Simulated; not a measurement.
# A computed series for K: pressure series

The reference is K in the bcc (W type) structure (space group Im-3m, No. 229).

```xyz
1
Lattice="-2.6397 2.6397 2.6397 2.6397 -2.6397 2.6397 2.6397 2.6397 -2.6397" Properties=species:S:1:pos:R:3 pbc="T T T"
K      0.0000     0.0000     0.0000
```

Cell and atoms are relaxed at each pressure.

Levels (PAW): PBE (420 eV, no spin-orbit coupling); r2SCAN (500 eV, no spin-orbit coupling).

The base cell above is that of PBE; each level relaxes its own structures.

```tsv
case	lattice parameter a, PBE	lattice parameter a, r2SCAN
pressure 0.3 GPa	5.157 Å	(withheld)
pressure 0.7 GPa	5.030 Å	(withheld)
pressure 1.5 GPa	4.849 Å	(withheld)
pressure 3 GPa	4.629 Å	4.667 Å
pressure 5 GPa	4.436 Å	4.469 Å
pressure 7.5 GPa	4.269 Å	4.300 Å
pressure 10 GPa	4.142 Å	4.172 Å
```

Question: Some entries are withheld; estimate them.

Answer: 
- pressure 0.3 GPa, lattice parameter a, r2SCAN: 5.216 Å
- pressure 0.7 GPa, lattice parameter a, r2SCAN: 5.083 Å
- pressure 1.5 GPa, lattice parameter a, r2SCAN: 4.895 Å

PBE lies below r2SCAN in every row, by 0.029 Å to 0.059 Å. They put the cases in the same order.

Load acts through the strain it causes; cell and atoms are relaxed under it. No phonon test of stability was made. Competing high-pressure phases were not computed.
